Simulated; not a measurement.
A structure of hexagonal WC (1 0 0) on cubic KTaO3 (0 0 1) (film strained to the substrate, started from cuts of the bulks and a machine-learned relaxation; slabs K4O10Ta3 and W8C8, which can lie off the formulas) off equilibrium:

```
CELL_PARAMETERS angstrom
      4.02459     0.00000    -0.03220
      0.00000     4.02459     0.07404
      1.81209    -0.54564    26.85737
ATOMIC_POSITIONS crystal
  K  0.97588 0.04388 0.04251
  O  0.46850 0.54552 0.05985
  K  0.90968 0.04680 0.20601
  Ta 0.44171 0.54541 0.12732
  O  0.93760 0.54593 0.13656
  O  0.43749 0.04599 0.13656
  O  0.40448 0.54700 0.21768
  K  0.84732 0.04732 0.36402
  Ta 0.37785 0.54760 0.28572
  O  0.87401 0.54760 0.29529
  O  0.37387 0.04736 0.29527
  O  0.34394 0.54517 0.37553
  K  0.78983 0.04490 0.51563
  Ta 0.31776 0.54495 0.44354
  O  0.81491 0.54546 0.45088
  O  0.31467 0.04490 0.45086
  O  0.28755 0.53449 0.53709
  W  0.76400 0.01116 0.62950
  W  0.27023 0.51409 0.61023
  C  0.75585 0.51136 0.64915
  C  0.25629 0.01252 0.64916
  W  0.98432 0.26418 0.71578
  W  0.47729 0.75721 0.71578
  C  0.96806 0.76079 0.74751
  C  0.46914 0.25985 0.74750
  W  0.19337 0.51020 0.81231
  W  0.69343 0.01014 0.81210
  C  0.18123 0.00995 0.84371
  C  0.68059 0.51064 0.84365
  W  0.40278 0.76177 0.91049
  W  0.90211 0.26297 0.91004
  C  0.39797 0.25471 0.93822
  C  0.89772 0.75651 0.93817
```

Calculation: PBE (plane waves to 420 eV, PAW). No spin–orbit coupling; the runs are not spin-polarised. Its k-point mesh 8×8×1, Fermi–Dirac width 0.05 eV.

Task: What forces act on the atoms (eV/Å, in the order given), and what is the pressure?

Result: 
| atom | Fx | Fy | Fz |
|---|---|---|---|
| K1 | 0.005 | 0.009 | 0.309 |
| O2 | -0.008 | 0.002 | 0.147 |
| K3 | 0.002 | -0.002 | 0.011 |
| Ta4 | -0.007 | 0.012 | -0.357 |
| O5 | -0.001 | 0.001 | 0.010 |
| O6 | 0.001 | 0.000 | 0.007 |
| O7 | 0.017 | -0.019 | 0.607 |
| K8 | 0.006 | -0.009 | -0.007 |
| Ta9 | -0.004 | 0.006 | -0.540 |
| O10 | 0.005 | -0.006 | -0.031 |
| O11 | 0.004 | -0.009 | -0.030 |
| O12 | 0.009 | -0.012 | 0.605 |
| K13 | 0.013 | -0.029 | 0.054 |
| Ta14 | -0.011 | 0.023 | -1.056 |
| O15 | 0.018 | -0.022 | 0.244 |
| O16 | 0.011 | -0.028 | 0.243 |
| O17 | 0.092 | -0.181 | 2.296 |
| W18 | -0.102 | 0.170 | -2.296 |
| W19 | -0.013 | 0.043 | -1.553 |
| C20 | 0.019 | 0.001 | 0.798 |
| C21 | 0.023 | -0.045 | 0.797 |
| W22 | -0.280 | -0.261 | 0.185 |
| W23 | 0.254 | 0.264 | 0.185 |
| C24 | 0.018 | -0.005 | 0.340 |
| C25 | -0.033 | 0.039 | 0.337 |
| W26 | -0.049 | 0.019 | 0.087 |
| W27 | -0.022 | 0.033 | 0.232 |
| C28 | 0.009 | -0.014 | 0.502 |
| C29 | 0.057 | -0.063 | 0.539 |
| W30 | 0.148 | -0.121 | 0.021 |
| W31 | 0.214 | -0.226 | 0.101 |
| C32 | -0.226 | 0.242 | -1.381 |
| C33 | -0.168 | 0.186 | -1.404 |

Pressure: -1.82 GPa.
